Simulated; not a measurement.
Base system: CdI$_{2}$ in the CdI2 type structure (space group P-3m1, No. 164; a = 4.152 Å, c = 6.551 Å; layered, stacked along the Cartesian z axis).

The values are results of DFT with PBEsol-D3(BJ), PAW potentials and a 420 eV plane-wave cutoff, spin-orbit coupling left out, not measurements.

Base values:

```
Quantity   Result
--------  -------
Band gap  2.17 eV
```

Perturbation: the layers are restacked (one layer a cell, next layer shifted by a/√3 one way, start R-3m; a/√3 is a third of the long diagonal of a hexagonal layer's cell, and shifts in brackets are in units of the in-plane vectors) and relaxed. This shift puts iodine straight above iodine across the gap between layers, and the R-3m symmetry, kept in the relaxation, holds the layers from sliding off this stacking.

Starting cell:

```xyz
3
Lattice="-2.0760 -3.5957 0.0000 -4.1520 0.0000 0.0000 -2.0760 -1.1986 -6.5514" Properties=species:S:1:pos:R:3 pbc="T T T"
I     -4.1520    -2.3972     0.0000
Cd    -2.0760    -1.1986    -4.8398
I     -4.1520    -2.3972    -3.1281
```

Question: Predict the new gap between layers.

Answer: The gap between layers amounts to 3.88 Å.

Question: Estimate the effect on the gap character.

Answer: The gap character (in this cell's own zone, which can be folded) amounts to indirect, Γ → L.

Question: Estimate the effect on the energy relative to the base.

Answer: The energy goes up by 41 meV/atom.

Question: What does the calculation give for the band gap after the change?

Answer: The band gap is still 2.17 eV.

Spin-orbit coupling, missing from the scalar runs, can matter with I. Whether these cells are dynamically stable was not tested. k-point labels follow each cell's own Brillouin zone.
